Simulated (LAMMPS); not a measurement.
Pressure dependence of Si (diamond structure) at 2190 K, from the melt.

Computed with classical MD, pair style meam/spline, file Si_2.meam.spline, run in LAMMPS.

```
P (GPa)   state                  volume       coordination number  self-diffusion coefficient of Si (not corrected for cell size)
-------  ------  ----------------------  ------------------------  --------------------------------------------------------------
0        liquid    18.41 ± 0.01 Å³/atom  6.14 (counted to 3.10 Å)                                     (2.06 ± 0.04) × 10^-4 cm²/s
2        liquid  14.328 ± 0.007 Å³/atom   9.0 (counted to 3.14 Å)                                     (1.88 ± 0.02) × 10^-4 cm²/s
5        liquid  13.877 ± 0.004 Å³/atom   9.3 (counted to 3.14 Å)                                     (1.80 ± 0.04) × 10^-4 cm²/s
```

Caution (rows 2; 5): a run this short can hold a crystal over, or a liquid under, the potential's own melting point, which these runs don't give.

States go by the mean squared displacement: a species diffuses where it passes 1.5 Å², still rises and gives D over 1e-6 cm²/s; a crystal has left its structure where atoms lie 0.35 Å off their sites on average or a cubic box changes its shape by 3 %, or the axial ratios of another lie 8 % off the starting cell's, which the potential's own relaxation can also do.

Errors of D are the spread over four groups of atoms in one short run; a floor of about 5 %, a picked value, is safer.

Errors shown are sampling errors alone.
